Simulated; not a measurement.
Start from SrO in the rock salt structure (space group Fm-3m, No. 225).

```
SrO
1.0
    0.00000     2.59746     2.59746
    2.59746     0.00000     2.59746
    2.59746     2.59746     0.00000
Sr O
1 1
Direct
  0.00000   0.00000   0.00000
  0.50000   0.50000   0.50000
```

Cartesian axes are those of the cell as printed.

The values are results of PBE, scalar-relativistic without spin-orbit coupling, not measurements.

The change: biaxial strain +1.00 %, plane normal [001], relaxed out of plane (Cartesian); in-plane vectors clamped, the third vector and the atoms free.

Question: What does the calculation give for the energy relative to the base, in-plane stress and ratio −ε⊥/ε∥ after the change?

Answer: The energy grows by 1.9 meV/atom; the mean in-plane stress (compression positive) amounts to -1.7 GPa; the ratio −ε⊥/ε∥ amounts to 0.56.

Stability against distortions was not tested.
